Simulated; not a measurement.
Step 3 of the relaxation of O interstitial in TiB2 (P6/mmm), charge 0: positions (Å) and forces (eV/Å). All values below come from PBE, PAW (plane waves to 420 eV). 4×4×4 Γ-centred k-points, no spin polarisation. The relaxation began from host sites. No random moves were made, so the site's symmetry is held. Other starts of this defect can end lower.

```
145
Lattice="12.1280 0.0000 0.0000 -6.0640 10.5031 0.0000 0.0000 0.0000 9.6726" Properties=species:S:1:pos:R:3:forces:R:3 pbc="T T T"
Ti     0.0000    -0.1597     0.0000    0.0000   -0.1647    0.0000
B      0.0000     1.7505     1.6685    0.0000    0.0000   -0.0749
B      1.5660     0.8464     1.6935    0.0567   -0.0328    0.0033
Ti     0.0000    -0.0011     3.2180    0.0000   -0.0206    0.0254
B      0.0000     1.7505     4.8363    0.0000    0.0000    0.0000
B      1.5166     0.8749     4.8363   -0.0030    0.0017    0.0000
Ti     0.0000    -0.0011     6.4546    0.0000   -0.0206   -0.0254
B      0.0000     1.7505     8.0041    0.0000    0.0000    0.0749
B      1.5660     0.8464     7.9792    0.0567   -0.0328   -0.0033
Ti    -1.6543     2.7056     0.0000   -0.1426    0.0823    0.0000
B     -1.5283     4.3950     1.6251    0.0638   -0.0225    0.0045
B      0.0000     3.5588     1.6935    0.0000    0.0655    0.0033
Ti    -1.5170     2.6264     3.2180   -0.0179    0.0103    0.0254
B     -1.5158     4.3768     4.8363   -0.0056   -0.0033    0.0000
B      0.0000     3.5018     4.8363    0.0000   -0.0034    0.0000
Ti    -1.5170     2.6264     6.4546   -0.0179    0.0103   -0.0254
B     -1.5283     4.3950     8.0475    0.0638   -0.0225   -0.0045
B      0.0000     3.5588     7.9792    0.0000    0.0655   -0.0033
Ti    -3.0388     5.2653     0.0000   -0.0104    0.0082    0.0000
B     -3.0322     7.0020     1.6176    0.0214    0.0124    0.0080
B     -1.5190     6.1355     1.6162   -0.0245   -0.0033    0.0108
Ti    -3.0352     5.2559     3.2286   -0.0173    0.0202    0.0129
B     -3.0311     7.0026     4.8363   -0.0018   -0.0010    0.0000
B     -1.5173     6.1289     4.8363   -0.0053    0.0036    0.0000
Ti    -3.0352     5.2559     6.4440   -0.0173    0.0202   -0.0129
B     -3.0322     7.0020     8.0550    0.0214    0.0124   -0.0080
B     -1.5190     6.1355     8.0564   -0.0245   -0.0033   -0.0108
Ti    -4.5395     7.8645     0.0000    0.0019   -0.0131    0.0000
B     -4.5380     9.6079     1.6251    0.0125    0.0665    0.0045
B     -3.0260     8.7456     1.6162   -0.0151   -0.0196    0.0108
Ti    -4.5459     7.8724     3.2286    0.0089   -0.0251    0.0129
B     -4.5474     9.6278     4.8363   -0.0057   -0.0032    0.0000
B     -3.0309     8.7504     4.8363    0.0004   -0.0064    0.0000
Ti    -4.5459     7.8724     6.4440    0.0089   -0.0251   -0.0129
B     -4.5380     9.6079     8.0475    0.0125    0.0665   -0.0045
B     -3.0260     8.7456     8.0564   -0.0151   -0.0196   -0.0108
Ti     3.0285     0.0020     0.0000   -0.0606    0.0350    0.0000
B      3.0543     1.7518     1.6251   -0.0514   -0.0440    0.0045
B      4.5570     0.8736     1.6162    0.0094    0.0228    0.0108
Ti     3.0377    -0.0033     3.2311    0.0281   -0.0162    0.0385
B      3.0323     1.7501     4.8363   -0.0001    0.0065    0.0000
B      4.5505     0.8754     4.8363    0.0057    0.0028    0.0000
Ti     3.0377    -0.0033     6.4415    0.0281   -0.0162   -0.0385
B      3.0543     1.7518     8.0475   -0.0514   -0.0440   -0.0045
B      4.5570     0.8736     8.0564    0.0094    0.0228   -0.0108
Ti     1.6543     2.7056     0.0000    0.1426    0.0823    0.0000
B      1.5283     4.3950     1.6251   -0.0638   -0.0225    0.0045
B      3.0461     3.5092     1.6231    0.0433    0.0250    0.0206
Ti     1.5170     2.6264     3.2180    0.0179    0.0103    0.0254
B      1.5158     4.3768     4.8363    0.0056   -0.0033    0.0000
B      3.0323     3.5012     4.8363   -0.0014   -0.0008    0.0000
Ti     1.5170     2.6264     6.4546    0.0179    0.0103   -0.0254
B      1.5283     4.3950     8.0475   -0.0638   -0.0225   -0.0045
B      3.0461     3.5092     8.0495    0.0433    0.0250   -0.0206
Ti     0.0000     5.2476     0.0000    0.0000   -0.0699    0.0000
B      0.0000     7.0044     1.6124    0.0000    0.0157    0.0001
B      1.5190     6.1355     1.6162    0.0245   -0.0033    0.0108
Ti     0.0000     5.2582     3.2311    0.0000    0.0325    0.0385
B      0.0000     7.0057     4.8363    0.0000   -0.0044    0.0000
B      1.5173     6.1289     4.8363    0.0053    0.0036    0.0000
Ti     0.0000     5.2582     6.4415    0.0000    0.0325   -0.0385
B      0.0000     7.0044     8.0602    0.0000    0.0157   -0.0001
B      1.5190     6.1355     8.0564    0.0245   -0.0033   -0.0108
Ti    -1.5150     7.8779     0.0000    0.0083    0.0048    0.0000
B     -1.5140     9.6267     1.6124    0.0136   -0.0078    0.0001
B      0.0000     8.7526     1.6116    0.0000    0.0000    0.0025
Ti    -1.5163     7.8772     3.2261    0.0038    0.0022   -0.0074
B     -1.5129     9.6261     4.8363   -0.0038    0.0022    0.0000
B      0.0000     8.7526     4.8363    0.0000    0.0000    0.0000
Ti    -1.5163     7.8772     6.4465    0.0038    0.0022    0.0074
B     -1.5140     9.6267     8.0602    0.0136   -0.0078   -0.0001
B      0.0000     8.7526     8.0610    0.0000    0.0000   -0.0025
Ti     6.0640    -0.0011     0.0000    0.0000   -0.0095    0.0000
B      6.0640     1.7508     1.6176    0.0000   -0.0247    0.0080
B      7.5710     0.8736     1.6162   -0.0094    0.0228    0.0108
Ti     6.0640     0.0003     3.2261    0.0000   -0.0043   -0.0074
B      6.0640     1.7495     4.8363    0.0000    0.0020    0.0000
B      7.5775     0.8754     4.8363   -0.0057    0.0028    0.0000
Ti     6.0640     0.0003     6.4465    0.0000   -0.0043    0.0074
B      6.0640     1.7508     8.0550    0.0000   -0.0247   -0.0080
B      7.5710     0.8736     8.0564   -0.0094    0.0228   -0.0108
Ti     4.5633     2.6248     0.0000    0.0123    0.0049    0.0000
B      4.5544     4.3800     1.6195    0.0041    0.0023    0.0155
B      6.0640     3.5018     1.6181    0.0000    0.0100    0.0049
Ti     4.5534     2.6264     3.2286    0.0261    0.0049    0.0129
B      4.5471     4.3758     4.8363    0.0018    0.0010    0.0000
B      6.0640     3.5016     4.8363    0.0000   -0.0080    0.0000
Ti     4.5534     2.6264     6.4440    0.0261    0.0049   -0.0129
B      4.5544     4.3800     8.0532    0.0041    0.0023   -0.0155
B      6.0640     3.5018     8.0545    0.0000    0.0100   -0.0049
Ti     3.0388     5.2653     0.0000    0.0104    0.0082    0.0000
B      3.0322     7.0020     1.6176   -0.0214    0.0124    0.0080
B      4.5486     6.1265     1.6181    0.0087   -0.0050    0.0049
Ti     3.0352     5.2559     3.2286    0.0173    0.0202    0.0129
B      3.0311     7.0026     4.8363    0.0018   -0.0010    0.0000
B      4.5485     6.1266     4.8363   -0.0069    0.0040    0.0000
Ti     3.0352     5.2559     6.4440    0.0173    0.0202   -0.0129
B      3.0322     7.0020     8.0550   -0.0214    0.0124   -0.0080
B      4.5486     6.1265     8.0545    0.0087   -0.0050   -0.0049
Ti     1.5150     7.8779     0.0000   -0.0083    0.0048    0.0000
B      1.5140     9.6267     1.6124   -0.0136   -0.0078    0.0001
B      3.0260     8.7456     1.6162    0.0151   -0.0196    0.0108
Ti     1.5163     7.8772     3.2261   -0.0038    0.0022   -0.0074
B      1.5129     9.6261     4.8363    0.0038    0.0022    0.0000
B      3.0309     8.7504     4.8363   -0.0004   -0.0064    0.0000
Ti     1.5163     7.8772     6.4465   -0.0038    0.0022    0.0074
B      1.5140     9.6267     8.0602   -0.0136   -0.0078   -0.0001
B      3.0260     8.7456     8.0564    0.0151   -0.0196   -0.0108
Ti     9.0994     0.0020     0.0000    0.0606    0.0350    0.0000
B      9.0736     1.7518     1.6251    0.0514   -0.0440    0.0045
B     10.5620     0.8464     1.6935   -0.0567   -0.0328    0.0033
Ti     9.0902    -0.0033     3.2311   -0.0281   -0.0162    0.0385
B      9.0957     1.7501     4.8363    0.0001    0.0065    0.0000
B     10.6113     0.8749     4.8363    0.0030    0.0017    0.0000
Ti     9.0902    -0.0033     6.4415   -0.0281   -0.0162   -0.0385
B      9.0736     1.7518     8.0475    0.0514   -0.0440   -0.0045
B     10.5620     0.8464     7.9792   -0.0567   -0.0328   -0.0033
Ti     7.5646     2.6248     0.0000   -0.0123    0.0049    0.0000
B      7.5736     4.3800     1.6195   -0.0041    0.0023    0.0155
B      9.0819     3.5092     1.6231   -0.0433    0.0250    0.0206
Ti     7.5746     2.6264     3.2286   -0.0261    0.0049    0.0129
B      7.5809     4.3758     4.8363   -0.0018    0.0010    0.0000
B      9.0956     3.5012     4.8363    0.0014   -0.0008    0.0000
Ti     7.5746     2.6264     6.4440   -0.0261    0.0049   -0.0129
B      7.5736     4.3800     8.0532   -0.0041    0.0023   -0.0155
B      9.0819     3.5092     8.0495   -0.0433    0.0250   -0.0206
Ti     6.0640     5.2516     0.0000    0.0000    0.0000    0.0000
B      6.0640     6.9947     1.6195    0.0000   -0.0047    0.0155
B      7.5794     6.1265     1.6181   -0.0087   -0.0050    0.0049
Ti     6.0640     5.2516     3.2273    0.0000    0.0000   -0.0100
B      6.0640     7.0031     4.8363    0.0000   -0.0020    0.0000
B      7.5795     6.1266     4.8363    0.0069    0.0040    0.0000
Ti     6.0640     5.2516     6.4453    0.0000    0.0000    0.0100
B      6.0640     6.9947     8.0532    0.0000   -0.0047   -0.0155
B      7.5794     6.1265     8.0545   -0.0087   -0.0050   -0.0049
Ti     4.5395     7.8645     0.0000   -0.0019   -0.0131    0.0000
B      4.5380     9.6079     1.6251   -0.0125    0.0665    0.0045
B      6.0640     8.7364     1.6231    0.0000   -0.0500    0.0206
Ti     4.5459     7.8724     3.2286   -0.0089   -0.0251    0.0129
B      4.5474     9.6278     4.8363    0.0057   -0.0032    0.0000
B      6.0640     8.7522     4.8363    0.0000    0.0016    0.0000
Ti     4.5459     7.8724     6.4440   -0.0089   -0.0251   -0.0129
B      4.5380     9.6079     8.0475   -0.0125    0.0665   -0.0045
B      6.0640     8.7364     8.0495    0.0000   -0.0500   -0.0206
O      0.0000     1.7505     0.0000    0.0000    0.0000    0.0000
```

The cell's energy here lies 0.007 eV above the relaxed end, reached after 5 steps.
